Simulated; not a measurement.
The parent structure is KBr in the rock salt structure (space group Fm-3m, No. 225).

```
KBr
1.0
    0.00000     3.35273     3.35273
    3.35273     0.00000     3.35273
    3.35273     3.35273     0.00000
K Br
1 1
Direct
  0.00000   0.00000   0.00000
  0.50000   0.50000   0.50000
```

Cartesian axes are those of the cell as printed.

All numbers come from PBE (PAW, without spin-orbit coupling).

Strains are applied to the cell and any free atomic positions relax; under biaxial strain the out-of-plane vector relaxes too.

One change was made to it. Results:

The pressure (mean of the normal stresses, compression positive) goes from zero to -3.2 kbar; the valence-band top at Γ (three highest levels, from the VBM) changes from 0.00, 0.00, 0.00 eV to 0.00, -0.10, -0.10 eV; the energy increases by 2.9 meV/atom.

Question: Which of these changes matches the shifts?
A. biaxial strain −2.08 %, plane normal [111], relaxed out of plane
B. biaxial strain +0.42 %, plane normal [111], relaxed out of plane
C. biaxial strain +0.83 %, plane normal [111], relaxed out of plane
D. biaxial strain +2.50 %, plane normal [111], relaxed out of plane
E. biaxial strain −0.83 %, plane normal [111], relaxed out of plane

Answer: D, biaxial strain +2.50 %, plane normal [111], relaxed out of plane. For comparison, the valence-band top at Γ in the other runs: biaxial strain +0.42 %, plane normal [111], relaxed out of plane gives 0.00, -0.02, -0.02 eV; biaxial strain −2.08 %, plane normal [111], relaxed out of plane gives 0.00, 0.00, -0.09 eV; biaxial strain −0.83 %, plane normal [111], relaxed out of plane gives 0.00, 0.00, -0.04 eV; biaxial strain +0.83 %, plane normal [111], relaxed out of plane gives 0.00, -0.03, -0.03 eV.

The levels and masses belong to the bands next to the band gap. Stability against distortions was not tested.
